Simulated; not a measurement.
Effect of Li interstitial (started 1.92 Å from the nearest host atom), symmetric start on Ir

The parent structure is a 12-atom supercell of Ir in the fcc (Cu type) structure (space group Fm-3m, No. 225; a = 3.830 Å) at its relaxed geometry.

The change: one Li atom is added in an open site, starting 1.92 Å from the nearest host atom, atoms relaxed at fixed cell.

Method: PBEsol (plane waves to 420 eV, PAW, scalar-relativistic without spin-orbit coupling). Γ-centred 7×5×7 mesh, Fermi–Dirac width 0.05 eV.

The pressure goes from zero to 21.5 GPa and the largest displacement of a host atom from its site in the perfect cell amounts to 0.14 Å. The final site of the added atom is 6 Ir at 2.05 Å (octahedral).

Final structure:

```
LiIr12
1.0
    0.00000     3.83048     3.83048
    3.83048    -3.83048     3.83048
    3.83048     3.83048     0.00000
Ir Li
12 1
Cartesian
  0.00000   0.00000   0.00000
  1.91524   1.91524   0.00000
  1.89612   0.13400   1.89612
  3.69648   1.93436   1.89612
  3.81650   0.01398   3.81650
  5.76484   1.89612   3.96448
  0.00000   1.91524   1.91524
  1.91524   3.83048   1.91524
  1.89612   1.93436   3.69648
  3.84447   3.81650   3.84447
  3.96448   1.89612   5.76484
  5.76484   3.69648   5.76484
  1.91524  -1.91524   1.91524
```

In so small a cell the defect repeats every few ångströms: this is an ordered compound, not a dilute defect. The defect started on the symmetric site and kept its symmetry, so it may sit on a saddle. All final runs are without spin polarisation. The defect cell is not spin-polarised.

The program is a quantum-chemistry and plane-wave code.
